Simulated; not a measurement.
Fault energy along a straight shift: fcc Ir, (100) plane

A periodic column of 7 atoms of fcc Ir, 13.5 Å high, is shifted on one (100) plane along ½⟨110⟩ by a part s of the full lattice translation (2.74 Å), which needn't be a system on which this crystal slips. Atoms relax along the normal alone. The height of the cell is held, which stores elastic energy in the column and can raise γ by a tenth or more near the midpoint. γ counts from the perfect crystal, is rounded to 10 mJ/m² and is symmetric about s = 0.5. Two Fourier terms, γ = A·sin²(πs) + B·sin²(2πs), make γ/x = (A + 4B) - 4B·x a line in x = sin²(πs), since sin²(2πs) = 4x(1 - x). These are PBE (plane waves to 420 eV, PAW) values and carry that method's errors. All rows share a 15×15×3 k mesh and Fermi-Dirac smearing of 0.1 eV (energies taken to zero smearing), without spin polarisation or spin-orbit coupling. Tilting the cell moves the k points along the normal.

```
s         x  γ/x (J/m²)  γ (mJ/m²)
----  -----  ----------  ---------
0.10  0.095        3.37        320
0.16  0.232        2.84        660
0.22  0.406        2.34        950
0.28  0.594        1.90       1130
0.34  0.768        1.58       1210
0.50  1.000           ?          ?
```

Taking a straight line for γ/x over the 5 complete rows: With u = x - 0.42, the rows have u = -0.32500, -0.18800, -0.01400, 0.17400, 0.34800. Means: u -0.0010000, γ/x 2.406. About the means, the sum of products is -0.76946 and the sum of squares of u is 0.29254; the slope is their ratio. Least squares gives γ/x = 2.403 - 2.630·u. Residuals (row less fit): 0.112, -0.057, -0.100, -0.045, 0.092; standard error 0.110 (degrees of freedom: 3). The slope is -4B, so B = 0.66 J/m².

### Question
Estimate the missing γ/x (x = 1.000); what did the run itself give?

### Answer
u = 0.58000, so γ/x = 2.403 - 2.630 × 0.58000 = 0.878 J/m². The calculation gives 1.24 J/m², 0.362 J/m² above the prediction (17.0 % of the range of γ/x in the table). The row lies outside the fitted rows, so this is an extrapolation.

A run at s = 0.41 isn't shown. The withheld row is the midpoint of the path, where γ/x = γ = A; a path off this straight line can cost less. Only series are tabulated that rise all the way to the midpoint and whose fitted rows scatter about the line by under 15 % of the table's range (standard error). Where residuals curve, a third Fourier term may be missing.

Each row is one calculation, so residuals can be the form's limits or numerical noise.
